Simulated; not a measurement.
The reference is Cu3N (space group Pm-3m, No. 221; a = 3.787 Å).

All numbers come from r2SCAN, without spin-orbit coupling.

Carriers are added at fixed cell with a uniform background; the Fermi–Dirac width is that of 300 K.

One change was made to it. Results:

```tsv
quantity	base	after
gap between the host's bands	0.23 eV	0.21 eV
Fermi level relative to the doped band's edge (positive inside the band; to 0.05 eV)	–	+0.65 eV
gap character	indirect, R → M	indirect, R → M
```

What was done to the base?
A) holes 2.0×10^21 cm⁻³
B) holes 1.5×10^21 cm⁻³
C) electrons 2.0×10^21 cm⁻³

C, electrons 2.0×10^21 cm⁻³. For comparison, the Fermi level from band edge in the other runs: holes 2.0×10^21 cm⁻³ gives +0.25 eV; holes 1.5×10^21 cm⁻³ gives +0.20 eV.

Carriers are added with a uniform compensating background; total energy and stress of such cells depend on the potential's zero and are not compared; many-body gap narrowing is missing at this level. Stability against distortions was not tested. The final runs are not spin-polarised. A zero or small gap of Cu3N can be the functional's error rather than a property of the material.
